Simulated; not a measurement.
**PBE against PBEsol: AgCl**

Take AgCl in the rock salt structure (space group Fm-3m, No. 225; a = 5.611 Å) as the base.

(Cell as relaxed with PBE.)

Levels (PAW): PBE (420 eV, no spin-orbit coupling); PBEsol (420 eV, no SOC).

Each level relaxes its own structure.

```json
[
 {"quantity": "volume per atom", "PBE": "22.09 Å³", "PBEsol": "___"},
 {"quantity": "lattice parameter a", "PBE": "5.611 Å", "PBEsol": "___"},
 {"quantity": "band gap", "PBE": "0.92 eV", "PBEsol": "___"},
 {"quantity": "gap character", "PBE": "indirect, L → Γ", "PBEsol": "___"},
 {"quantity": "electron mass", "PBE": "0.27 mₑ", "PBEsol": "___"}
]
```

Given the PBE results, estimate those of PBEsol.


- volume per atom, PBEsol: 20.21 Å³
- lattice parameter a, PBEsol: 5.447 Å
- band gap, PBEsol: 0.72 eV
- gap character, PBEsol: indirect, L → Γ
- electron mass, PBEsol: 0.25 mₑ

PBE's volume per atom lies 1.88 Å³ above PBEsol's (9.3 %); PBE's lattice parameter a lies 0.164 Å above PBEsol's (3.0 %); PBE's band gap lies 0.20 eV above PBEsol's; the two agree on the gap character. Neither level is exact; PBEsol is the comparison here, not a measurement.

Effective masses come from finite differences of ±0.01 Å⁻¹. Stability against distortions was not tested.
